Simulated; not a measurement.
**Pulling apart fcc Ir on a (210) plane**

A periodic column of 14 atoms of fcc Ir on a (210) plane, 12.1 Å high with a cross-section of 16.75 Å², is opened rigidly by δ between two planes (Ir and Ir) that lie 0.87 Å apart in the crystal; no atom relaxes. E is the energy per area over the closed crystal. It reaches 6.48 J/m² at δ = 3.5 Å and 6.566 J/m² at 7 Å, which is taken as W, the work of separation into unrelaxed faces. Rose's binding relation, made for metals, has E = W·[1 - (1 + t)·exp(-t)] with t = δ/λ, so each row gives a t, and t should be a line through zero in δ. At large t a small error in W moves t much: 1 % in W is about 0.05 at t = 3. Method: PBE (plane waves to 420 eV, PAW). All rows share a 12×10×4 k mesh and Fermi-Dirac smearing of 0.1 eV (energies taken to zero smearing), without spin polarisation or spin-orbit coupling.

```csv
δ (Å),t,E (J/m²)
0.30,0.52,0.638
0.45,0.77,1.187
0.60,1.01,1.760
0.80,1.32,2.497
1.00,1.63,3.176
1.70,?,?
```

Taking a straight line for t over the 5 complete rows: With u = δ - 0.63, the rows have u = -0.33000, -0.18000, -0.03000, 0.17000, 0.37000. Means: u 0, t 1.050. About the means, the sum of products is 0.48700 and the sum of squares of u is 0.30800; the slope is their ratio. Least squares gives t = 1.050 + 1.581·u. Residuals (row less fit): -0.008, 0.005, 0.007, 0.001, -0.005; standard error 0.008 (degrees of freedom: 3). The slope gives λ = 0.63 Å, and the line's value at δ = 0 is 0.05, where the relation has zero. The relation's largest opening stress is W/(e·λ) = 6.566/(2.718 × 0.63) × 10 = 38 GPa; the steepest step between computed openings has 38 GPa.

Task: What does the fit predict for t at δ = 1.70, and how far is the calculated value from it?

Result: u = 1.07000, so t = 1.050 + 1.581 × 1.07000 = 2.742. The calculation gives 2.78, 0.038 above the prediction (1.7 % of the range of t in the table). The row lies outside the fitted rows, so this is an extrapolation.

 Openings of 0.15, 1.3, 2.2 and 2.8 Å were run too and aren't shown. Only series are tabulated where E rises all the way to W of 0.6 J/m² or more and the shown t lie near a line through zero, so the table doesn't show how often the relation holds.

In energy, the predicted t means E = 6.566 × [1 - (1 + 2.74)·exp(-2.74)] = 4.98 J/m², against 5.02 J/m² from the run.

Each row is one calculation, so residuals can be the form's limits or numerical noise.
